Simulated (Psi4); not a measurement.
Psi4 1.11, BP86/def2-svp: In2(mu-F)2(F)4 ([F][In]([F])[F].[F][In]([F])[F]), 8 atoms. The geometry is a generated start, not checked to be a minimum at this level.

| Item | Result |
|---|---|
| task | energy |
| method | bp86 |
| basis | def2-svp |
| memory | 3 GB |
| maxiter | 100 |
| keys of the molecule block | symmetry c1 |
| scf_type | df (default) |
| guess | auto, which took SAD (default) |
| scf_initial_accelerator | adiis (default) |
| e_convergence | 1e-06 (default) |
| d_convergence | 1e-06 (default) |
| dft_radial_points | 75 (default) |
| dft_spherical_points | 302 (default) |
| effective core potentials | those of the basis set, past Kr |
| basis functions | 136 |
| grid points | 172563 |

```xyz
8

In     1.7242    -0.0079    -0.0020
In    -1.7381     0.0277     0.0017
F     -0.0123     1.3348    -0.0005
F      2.5241     0.0038     1.7722
F      2.4889    -0.0293    -1.7870
F     -0.0107    -1.3127     0.0148
F     -2.4915    -0.0209     1.7905
F     -2.4847     0.0046    -1.7897
```

One run each on 2 threads. Values of diis_max_vecs tried: 3, 6, 10 (default), 20.

Question: Predict the course of the SCF iterations along this series.

Answer: Fewest SCF iterations, within one of each other: 6 with 11, 10 (default) with 10, 20 with 10. The count rises to 16 at 3. All converge to one solution.

```
diis_max_vecs  SCF iterations            end
-------------  --------------  -------------
3                          16  same solution
6                          11  same solution
10 (default)               10  same solution
20                         10  same solution
```
